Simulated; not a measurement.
Cell of (Si)7/(ZnS)7 zinc blende (110) superlattice on Si +1.0%, with its geometry taken from a PBE run:

```yaml
crystal:
  lattice:
    - [3.90773, 0.00000, 0.00000]
    - [0.00000, 5.52202, 0.00000]
    - [0.00000, 0.00000, 26.86924]
  atoms:
    - { symbol: Si, position: [0.00000, 0.98349, 0.00149] }
    - { symbol: Si, position: [0.50000, 0.22776, 0.99978] }
    - { symbol: Si, position: [0.50000, 0.46605, 0.07251] }
    - { symbol: Si, position: [0.00000, 0.71339, 0.07086] }
    - { symbol: Si, position: [0.00000, 0.96847, 0.14285] }
    - { symbol: Si, position: [0.50000, 0.21636, 0.14376] }
    - { symbol: Si, position: [0.50000, 0.46790, 0.21496] }
    - { symbol: Si, position: [0.00000, 0.71597, 0.21496] }
    - { symbol: Si, position: [0.00000, 0.96847, 0.28707] }
    - { symbol: Si, position: [0.50000, 0.21636, 0.28615] }
    - { symbol: Si, position: [0.50000, 0.46605, 0.35740] }
    - { symbol: Si, position: [0.00000, 0.71339, 0.35906] }
    - { symbol: Si, position: [0.00000, 0.98349, 0.42842] }
    - { symbol: Si, position: [0.50000, 0.22776, 0.43014] }
    - { symbol: Zn, position: [0.50000, 0.50406, 0.49792] }
    - { symbol: S, position: [0.00000, 0.77513, 0.50101] }
    - { symbol: Zn, position: [0.00000, 0.04019, 0.57274] }
    - { symbol: S, position: [0.50000, 0.28337, 0.57408] }
    - { symbol: Zn, position: [0.50000, 0.53722, 0.64439] }
    - { symbol: S, position: [0.00000, 0.78313, 0.64351] }
    - { symbol: Zn, position: [0.00000, 0.03646, 0.71496] }
    - { symbol: S, position: [0.50000, 0.28243, 0.71496] }
    - { symbol: Zn, position: [0.50000, 0.53722, 0.78553] }
    - { symbol: S, position: [0.00000, 0.78313, 0.78640] }
    - { symbol: Zn, position: [0.00000, 0.04019, 0.85718] }
    - { symbol: S, position: [0.50000, 0.28337, 0.85583] }
    - { symbol: Zn, position: [0.50000, 0.50406, 0.93199] }
    - { symbol: S, position: [0.00000, 0.77513, 0.92891] }
```

Computed with HSE06 with spin-orbit coupling (plane waves to 420 eV, PAW).  Its k-point mesh 4×3×1, Fermi–Dirac width 0.01 eV. HSE06 ran on meshes of its own (4×3×1); its edges and gaps are taken over the mesh and over extra points off it, mostly where PBE has its edges.

Problem. Give the plane-averaged electrostatic potential energy of an electron along the normal (the smooth PAW potential), about its mean over the cell.

Solution. 
```json
[
 {"z (Å)": "0.000", "V (eV)": "-4.73"},
 {"z (Å)": "0.299", "V (eV)": "-3.17"},
 {"z (Å)": "0.448", "V (eV)": "-1.37"},
 {"z (Å)": "0.746", "V (eV)": "2.40"},
 {"z (Å)": "0.896", "V (eV)": "3.29"},
 {"z (Å)": "1.194", "V (eV)": "2.41"},
 {"z (Å)": "1.343", "V (eV)": "0.68"},
 {"z (Å)": "1.642", "V (eV)": "-3.16"},
 {"z (Å)": "1.791", "V (eV)": "-4.35"},
 {"z (Å)": "2.090", "V (eV)": "-4.17"},
 {"z (Å)": "2.239", "V (eV)": "-2.83"},
 {"z (Å)": "2.538", "V (eV)": "1.11"},
 {"z (Å)": "2.687", "V (eV)": "2.73"},
 {"z (Å)": "2.985", "V (eV)": "3.34"},
 {"z (Å)": "3.135", "V (eV)": "2.33"},
 {"z (Å)": "3.433", "V (eV)": "-1.55"},
 {"z (Å)": "3.583", "V (eV)": "-3.31"},
 {"z (Å)": "3.881", "V (eV)": "-4.71"},
 {"z (Å)": "4.030", "V (eV)": "-4.07"},
 {"z (Å)": "4.329", "V (eV)": "-0.72"},
 {"z (Å)": "4.478", "V (eV)": "1.32"},
 {"z (Å)": "4.777", "V (eV)": "3.49"},
 {"z (Å)": "4.926", "V (eV)": "3.29"},
 {"z (Å)": "5.225", "V (eV)": "0.29"},
 {"z (Å)": "5.374", "V (eV)": "-1.75"},
 {"z (Å)": "5.672", "V (eV)": "-4.51"},
 {"z (Å)": "5.822", "V (eV)": "-4.69"},
 {"z (Å)": "6.120", "V (eV)": "-2.47"},
 {"z (Å)": "6.269", "V (eV)": "-0.50"},
 {"z (Å)": "6.568", "V (eV)": "2.97"},
 {"z (Å)": "6.717", "V (eV)": "3.50"},
 {"z (Å)": "7.016", "V (eV)": "2.01"},
 {"z (Å)": "7.165", "V (eV)": "0.08"},
 {"z (Å)": "7.464", "V (eV)": "-3.61"},
 {"z (Å)": "7.613", "V (eV)": "-4.56"},
 {"z (Å)": "7.911", "V (eV)": "-3.84"},
 {"z (Å)": "8.061", "V (eV)": "-2.29"},
 {"z (Å)": "8.359", "V (eV)": "1.69"},
 {"z (Å)": "8.509", "V (eV)": "3.06"},
 {"z (Å)": "8.807", "V (eV)": "3.12"},
 {"z (Å)": "8.956", "V (eV)": "1.82"},
 {"z (Å)": "9.255", "V (eV)": "-2.14"},
 {"z (Å)": "9.404", "V (eV)": "-3.74"},
 {"z (Å)": "9.703", "V (eV)": "-4.60"},
 {"z (Å)": "9.852", "V (eV)": "-3.71"},
 {"z (Å)": "10.151", "V (eV)": "-0.10"},
 {"z (Å)": "10.300", "V (eV)": "1.82"},
 {"z (Å)": "10.598", "V (eV)": "3.39"},
 {"z (Å)": "10.748", "V (eV)": "2.86"},
 {"z (Å)": "11.046", "V (eV)": "-0.59"},
 {"z (Å)": "11.196", "V (eV)": "-2.53"},
 {"z (Å)": "11.494", "V (eV)": "-4.70"},
 {"z (Å)": "11.643", "V (eV)": "-4.50"},
 {"z (Å)": "11.942", "V (eV)": "-1.71"},
 {"z (Å)": "12.091", "V (eV)": "0.36"},
 {"z (Å)": "12.390", "V (eV)": "3.45"},
 {"z (Å)": "12.539", "V (eV)": "3.59"},
 {"z (Å)": "12.838", "V (eV)": "1.36"},
 {"z (Å)": "12.987", "V (eV)": "-0.21"},
 {"z (Å)": "13.285", "V (eV)": "-2.09"},
 {"z (Å)": "13.435", "V (eV)": "-2.24"},
 {"z (Å)": "13.733", "V (eV)": "-1.12"},
 {"z (Å)": "13.882", "V (eV)": "0.13"},
 {"z (Å)": "14.181", "V (eV)": "3.42"},
 {"z (Å)": "14.330", "V (eV)": "4.45"},
 {"z (Å)": "14.629", "V (eV)": "3.60"},
 {"z (Å)": "14.778", "V (eV)": "2.05"},
 {"z (Å)": "15.077", "V (eV)": "-1.09"},
 {"z (Å)": "15.226", "V (eV)": "-1.97"},
 {"z (Å)": "15.524", "V (eV)": "-2.15"},
 {"z (Å)": "15.674", "V (eV)": "-1.51"},
 {"z (Å)": "15.972", "V (eV)": "1.20"},
 {"z (Å)": "16.122", "V (eV)": "2.85"},
 {"z (Å)": "16.420", "V (eV)": "4.09"},
 {"z (Å)": "16.569", "V (eV)": "3.05"},
 {"z (Å)": "16.868", "V (eV)": "-0.17"},
 {"z (Å)": "17.017", "V (eV)": "-1.37"},
 {"z (Å)": "17.316", "V (eV)": "-2.28"},
 {"z (Å)": "17.465", "V (eV)": "-2.01"},
 {"z (Å)": "17.764", "V (eV)": "0.10"},
 {"z (Å)": "17.913", "V (eV)": "1.76"},
 {"z (Å)": "18.211", "V (eV)": "4.18"},
 {"z (Å)": "18.361", "V (eV)": "3.95"},
 {"z (Å)": "18.659", "V (eV)": "1.04"},
 {"z (Å)": "18.808", "V (eV)": "-0.52"},
 {"z (Å)": "19.107", "V (eV)": "-2.22"},
 {"z (Å)": "19.256", "V (eV)": "-2.31"},
 {"z (Å)": "19.555", "V (eV)": "-1.01"},
 {"z (Å)": "19.704", "V (eV)": "0.40"},
 {"z (Å)": "20.003", "V (eV)": "3.56"},
 {"z (Å)": "20.152", "V (eV)": "4.24"},
 {"z (Å)": "20.450", "V (eV)": "2.40"},
 {"z (Å)": "20.600", "V (eV)": "0.72"},
 {"z (Å)": "20.898", "V (eV)": "-1.77"},
 {"z (Å)": "21.048", "V (eV)": "-2.23"},
 {"z (Å)": "21.346", "V (eV)": "-1.70"},
 {"z (Å)": "21.495", "V (eV)": "-0.69"},
 {"z (Å)": "21.794", "V (eV)": "2.47"},
 {"z (Å)": "21.943", "V (eV)": "3.80"},
 {"z (Å)": "22.242", "V (eV)": "3.39"},
 {"z (Å)": "22.391", "V (eV)": "1.86"},
 {"z (Å)": "22.690", "V (eV)": "-1.13"},
 {"z (Å)": "22.839", "V (eV)": "-1.96"},
 {"z (Å)": "23.137", "V (eV)": "-2.15"},
 {"z (Å)": "23.287", "V (eV)": "-1.50"},
 {"z (Å)": "23.585", "V (eV)": "1.37"},
 {"z (Å)": "23.734", "V (eV)": "3.06"},
 {"z (Å)": "24.033", "V (eV)": "4.58"},
 {"z (Å)": "24.182", "V (eV)": "3.92"},
 {"z (Å)": "24.481", "V (eV)": "0.74"},
 {"z (Å)": "24.630", "V (eV)": "-0.70"},
 {"z (Å)": "24.929", "V (eV)": "-2.17"},
 {"z (Å)": "25.078", "V (eV)": "-2.20"},
 {"z (Å)": "25.377", "V (eV)": "-0.73"},
 {"z (Å)": "25.526", "V (eV)": "0.74"},
 {"z (Å)": "25.824", "V (eV)": "3.38"},
 {"z (Å)": "25.974", "V (eV)": "3.63"},
 {"z (Å)": "26.272", "V (eV)": "1.15"},
 {"z (Å)": "26.421", "V (eV)": "-0.93"},
 {"z (Å)": "26.720", "V (eV)": "-4.19"}
]
```
